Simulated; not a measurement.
Start from CaMg2Bi2 (space group P-3m1, No. 164; a = 4.735 Å, c = 7.598 Å).

The change: full substitution Mg → Be, then cell and atoms are relaxed.

Levels (PAW): PBEsol (420 eV, scalar-relativistic without spin-orbit coupling); PBEsol+SOC (420 eV, with spin-orbit coupling).

The geometry is relaxed with PBEsol.

- PBEsol band gap = 0.09 eV
- PBEsol pressure = 0.0 GPa

### Question
What does PBEsol+SOC give at this geometry for the band gap and pressure?

### Answer
The band gap changes from 0.09 eV to zero; the pressure goes from zero to -0.2 GPa.

Single points use the geometry relaxed with PBEsol. The spin-orbit shifts are approximate. Spin-orbit coupling, missing from the scalar runs, can matter with Bi. Whether these cells are dynamically stable was not tested. As relaxed here, CaBe2Bi2 is a hypothetical phase, not in the database extracts checked.
